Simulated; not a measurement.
Here is the system:

End structure of the (111)A surface of zinc-blende InP, In-terminated, 2x2 with 1 H on 4 top atoms (bottom of the slab: 3 H on 4 bottom sites):

```yaml
crystal:
  lattice:
    - [8.42871, 0.00000, 0.00000]
    - [-4.21436, 7.29948, 0.00000]
    - [0.00000, 0.00000, 30.50000]
  atoms:
    - { symbol: P, position: [0.00232, 0.99764, 0.31651] }
    - { symbol: P, position: [0.49532, 0.99764, 0.31651] }
    - { symbol: P, position: [0.00208, 0.50416, 0.31679] }
    - { symbol: P, position: [0.49997, 0.49993, 0.29975] }
    - { symbol: In, position: [0.34616, 0.19231, 0.33900] }
    - { symbol: In, position: [0.83299, 0.16599, 0.33969] }
    - { symbol: In, position: [0.34629, 0.65390, 0.33898] }
    - { symbol: In, position: [0.80761, 0.65390, 0.33898] }
    - { symbol: P, position: [0.33333, 0.16667, 0.42375] }
    - { symbol: P, position: [0.83333, 0.16667, 0.42375] }
    - { symbol: P, position: [0.33333, 0.66667, 0.42375] }
    - { symbol: P, position: [0.83333, 0.66667, 0.42375] }
    - { symbol: In, position: [0.16667, 0.33333, 0.45195] }
    - { symbol: In, position: [0.66667, 0.33333, 0.45195] }
    - { symbol: In, position: [0.16667, 0.83333, 0.45195] }
    - { symbol: In, position: [0.66667, 0.83333, 0.45195] }
    - { symbol: P, position: [0.16557, 0.33306, 0.53657] }
    - { symbol: P, position: [0.66749, 0.33306, 0.53657] }
    - { symbol: P, position: [0.16606, 0.83212, 0.53679] }
    - { symbol: P, position: [0.66602, 0.83204, 0.53710] }
    - { symbol: In, position: [0.00045, 0.99934, 0.56470] }
    - { symbol: In, position: [0.49889, 0.99934, 0.56470] }
    - { symbol: In, position: [0.00018, 0.50035, 0.56558] }
    - { symbol: In, position: [0.49874, 0.49748, 0.56499] }
    - { symbol: P, position: [0.00766, 0.00116, 0.65038] }
    - { symbol: P, position: [0.49350, 0.00116, 0.65038] }
    - { symbol: P, position: [0.00684, 0.51369, 0.65169] }
    - { symbol: P, position: [0.49950, 0.49900, 0.64973] }
    - { symbol: In, position: [0.33856, 0.17712, 0.68236] }
    - { symbol: In, position: [0.83610, 0.17220, 0.65842] }
    - { symbol: In, position: [0.34253, 0.66879, 0.68276] }
    - { symbol: In, position: [0.82626, 0.66879, 0.68276] }
    - { symbol: H, position: [0.99781, 0.00171, 0.26979] }
    - { symbol: H, position: [0.50390, 0.00171, 0.26979] }
    - { symbol: H, position: [0.99797, 0.49595, 0.27008] }
    - { symbol: H, position: [0.33293, 0.16586, 0.73946] }
```

Set-up: 36 atoms, 14.4 Å thick at the start with caps and adatoms; mesh 3x3x1; 0.025 eV smearing; dipole correction on; single point; on the structure that PBE left under its start's symmetry; no spin (in PBE a spin-polarised start ends 0.12 eV a cell lower), no spin-orbit, no U. The slab shows no gap on its mesh. In PBE it lies 0.03 eV a 1x1 cell over the lowest computed structure of the same composition (2x2 with 1 H on 4 top atoms, spin-polarised start).

Question: Estimate the work function of the top face that r2SCAN, at the PBE geometry returns for this input.

Answer: 4.21 eV
